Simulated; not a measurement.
A structure of tetragonal ZrO2 (0 0 1) on alpha cristobalite (0 0 1), 1 Sr on Zr sites and one O taken out at each interface, 2 anions of the cut taken off so that formal charges cancel (film strained to the substrate, faces as cut) off equilibrium:

```xyz
52
Lattice="5.0831 0.0000 -0.0050 0.0000 5.0831 0.1941 -0.8809 1.1302 29.2344" Properties=species:S:1:pos:R:3 pbc="T T T"
Si     0.9309     1.7992     4.0703
Si     3.8836     4.5883     0.4901
Si     3.4785     1.9397     2.2479
Si     1.3162     4.2604     5.9672
O      1.2414     2.7703     5.3343
O      1.9920     2.0612     2.8734
O      3.6775     3.0345     1.0494
O      4.5424     2.1296     3.4605
O      0.9847     5.3466     4.8043
O      3.6382     0.4713     1.5765
Si     0.9067     1.5421    11.2782
Si     3.8630     4.5912     7.7843
Si     3.4570     1.9862     9.4949
Si     1.1560     3.9915    13.2113
O      1.3022     2.5763    12.4808
O      1.9659     1.6535    10.0657
O      3.4978     3.5059     8.9456
O      4.4897     1.8437    10.7557
O      0.2746     4.3437     7.2181
O      0.9451     5.1116    12.0903
O      2.8080     4.5213     6.5584
O      3.8305     0.9713     8.2991
Sr     3.5301     3.6695    15.9183
Zr     0.5012     1.1079    16.7602
Zr     3.0106     1.2930    18.8392
Zr     0.2472     3.8273    19.4095
O      4.5807     1.4706    15.1404
O      1.6720     4.8485    18.3628
O      4.6238     2.4307    17.9768
O      1.3471     4.2100    14.7367
O      4.2190     4.9446    17.9021
O      2.2004     2.1342    17.0752
Zr     3.0130     3.7012    22.0918
Zr     0.3064     1.2087    21.6146
Zr     3.0852     1.0713    24.3261
Zr     0.2300     3.5469    24.8171
O      1.2969     4.4594    21.2661
O      3.9843     2.5138    20.6286
O      2.0630     4.2309    24.1483
O      4.4671     2.3939    23.2694
O      3.9687     5.0624    20.5310
O      1.3546     2.0158    19.9055
O      4.3959     4.9224    23.2133
O      2.0542     1.8212    22.5627
Sr     3.0161     3.5965    27.6034
Zr     0.3302     1.2510    27.0311
O      3.8719     2.2884    25.8405
O      5.7431     3.2411    27.2669
O      4.2641     4.9637    25.9313
O      1.3236     1.6034    25.2452
O      4.4573     5.8452    29.0502
O      2.0265     0.8345    28.2413
```

Level of theory: PBE (plane waves to 420 eV, PAW). No spin–orbit coupling; the runs are not spin-polarised. Its k-point mesh 5×5×1, Fermi–Dirac width 0.05 eV.

Task: What forces act on the atoms (eV/Å, in the order given), and what is the pressure?

Result: 
```csv
atom,Fx,Fy,Fz
Si1,-0.065,0.187,-0.869
Si2,0.082,0.095,-0.953
Si3,0.110,-0.032,-1.073
Si4,-0.141,0.024,-0.615
O5,0.038,0.187,0.412
O6,-0.298,-0.003,0.457
O7,-0.035,-0.343,0.472
O8,0.221,-0.004,0.516
O9,0.038,-0.201,0.328
O10,-0.085,0.359,0.558
Si11,-0.047,0.149,0.186
Si12,-0.002,-0.064,-0.350
Si13,0.029,-0.033,-0.071
Si14,-0.093,-0.040,1.006
O15,0.082,-0.059,-0.126
O16,-0.003,-0.016,-0.026
O17,-0.010,-0.040,0.122
O18,0.006,-0.009,-0.025
O19,-0.133,0.041,0.253
O20,-0.023,0.057,-0.231
O21,0.153,0.045,0.205
O22,-0.013,0.091,0.030
Sr23,-0.154,-0.371,0.807
Zr24,0.327,0.119,1.459
Zr25,-0.148,-0.209,0.761
Zr26,0.114,-0.016,0.775
O27,0.003,0.168,-0.511
O28,-0.011,0.278,-0.274
O29,-0.059,-0.267,-0.546
O30,0.032,0.016,-0.819
O31,0.235,0.297,-0.503
O32,-0.491,-0.279,-0.295
Zr33,-0.067,-0.065,0.176
Zr34,0.150,-0.077,0.214
Zr35,-0.096,0.002,-0.182
Zr36,0.160,-0.146,-0.223
O37,0.073,-0.054,-0.180
O38,0.151,0.067,-0.173
O39,-0.171,0.006,0.043
O40,-0.049,0.031,0.079
O41,0.058,0.075,-0.324
O42,0.198,0.050,-0.250
O43,-0.123,0.023,-0.180
O44,-0.132,-0.013,0.024
Sr45,0.089,-0.157,-0.231
Zr46,0.098,0.609,-0.666
O47,0.042,-0.109,0.081
O48,0.104,-0.302,-0.148
O49,0.061,-0.027,0.042
O50,0.019,-0.141,0.345
O51,-0.187,0.072,0.239
O52,-0.035,0.030,0.257
```

Pressure: 0.57 GPa.
